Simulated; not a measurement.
Input and output of a zone-centre phonon calculation for Hf4AlSi (I422, 6 atoms in the cell).

Computed with LDA (PW92), PAW files made with PBE (plane waves).

```
CELL_PARAMETERS angstrom
     -3.32953     3.32953     2.60735
      3.32953    -3.32953     2.60735
      3.32953     3.32953    -2.60735
ATOMIC_POSITIONS crystal
  Hf 0.40414 0.90414 0.80828
  Hf 0.90414 0.09586 0.50000
  Hf 0.09586 0.59586 0.19172
  Hf 0.59586 0.40414 0.50000
  Al 0.50000 0.50000 0.00000
  Si 0.00000 0.00000 0.00000
```

Reference input (self-consistent single point, DFT, PBEsol, plane waves, PAW files made with PBE): kpoints.mp_grid.grid = 6 6 6; hamiltonian.xc = pbesol; hamiltonian.pseudopotentials = {kind: paw} (the program's default PAW files); scf.occupations.method = gaussian; scf.occupations.width = 0.1 eV. This run's input differs from it in these lines:

Input:
```diff
@@ -15,3 +15,3 @@
 hamiltonian:
-  xc: pbesol
+  xc: lda
   pseudopotentials: { paw: { folder: ./paw }, kind: paw }
@@ -19,6 +19,4 @@
   occupations: { method: gaussian, width: 0.1 }
-output:
-  forces: true
-  eigenvalues: true
-  stress: true
+phonons:
+  method: dfpt
```

Output, abridged:

```
SCF iter   1: F=—  HF=-63035.231793 eV  |F-HF|=—  |Δ(HF+E_count)|=         —  Δρ=3.39e-2  dr2=1.70e0  ethr=3.10e-3  ⟨swp⟩=6.0  Hψ=26485  notcnv=0  defer=8
all-band conjugate gradients solve this SCF's bands
preconditioner: auto → Kerker (q_TF=auto, 2.710 Å⁻¹)
SCF iter   2: F=—  HF=-63034.801810 eV  |F-HF|=—  |Δ(HF+E_count)|=   4.30e-1  Δρ=2.03e-2  dr2=6.25e-1  ethr=1.53e-3  ⟨swp⟩=3.0  Hψ=13646  notcnv=0  defer=486
   [... lines left out ...]
SCF iter  10: F=—  HF=-63034.550161 eV  |F-HF|=—  |Δ(HF+E_count)|=   1.18e-9  Δρ=7.29e-7  dr2=3.15e-10  ethr=1.65e-12  ⟨swp⟩=3.8  Hψ=16606  notcnv=0  defer=486
SCF iter  11: F=—  HF=-63034.550161 eV  |F-HF|=—  |Δ(HF+E_count)|=  4.37e-11  Δρ=2.30e-7  dr2=2.72e-11  ethr=1.00e-12  ⟨swp⟩=2.1  Hψ=11565  notcnv=0  defer=486
SCF iter  12: F=-63034.550161 eV  HF=-63034.550161 eV  |F-HF|=2.91e-11  |Δ(HF+E_count)|=  2.91e-11  Δρ=5.07e-8  dr2=2.55e-12  ethr=1.00e-12  ⟨swp⟩=16.4  Hψ=56864  notcnv=0
SCF 1 converged in 12 iterations: F = -63034.550161 eV  dr2 = 2.55e-12
DFPT response loops at Γ: preconditioner auto → Kerker (q_TF=auto, 2.710 Å⁻¹) (partly filled bands, converged f_vac=0.000) …
the response loops of the zone centre start from zero, take more passes and end by a threshold …
Free energy (F): -63034.550161 eV
Internal energy: -63034.528175 eV  (E = F + TS)
E sigma→0 (E₀):  -63034.539168 eV
Entropy (-TS):   -0.021986 eV (-3.664 meV/atom)
Fermi energy:    15.506875 eV
   [... lines left out ...]
  ASR residual: 2.134e-5 → 0.000e0 eV/Å²; symmetrization residual: 1.032e-5 eV/Å²
  ASR residual per site (eV/Å²): 1.61e-5 1.61e-5 1.61e-5 1.61e-5 1.73e-5 2.13e-5
  Γ frequencies (cm⁻¹): 0.00 0.00 0.00 72.50 72.50 84.18 84.18 95.49 112.27 121.80 130.41 141.76 245.82 282.93 282.93 318.87 318.87 353.89
  non-analytic LO–TO correction: not included (Born effective charges unavailable; polar crystals: no LO–TO splitting at Γ)
```

The run converged in 12 iterations. 

Summary of the result:
```
Quantity                                                                                                                          Value
--------------------------------------------------------  -----------------------------------------------------------------------------
Free energy E − TS (on the zero of these files)                                                                          -63034.5502 eV
Fermi level (on the code's own zero)                                                                                           15.51 eV
Zone-centre frequencies (cm⁻¹; negative means imaginary)  0, 0, 0, 72, 72, 84, 84, 95, 112, 122, 130, 142, 246, 283, 283, 319, 319, 354
```

The starting cell comes from a database of computed structures (which also holds hypothetical and non-ambient phases and stackings), without a prior relaxation at this level.

Cost on one core of a shared machine: roughly 10 min.
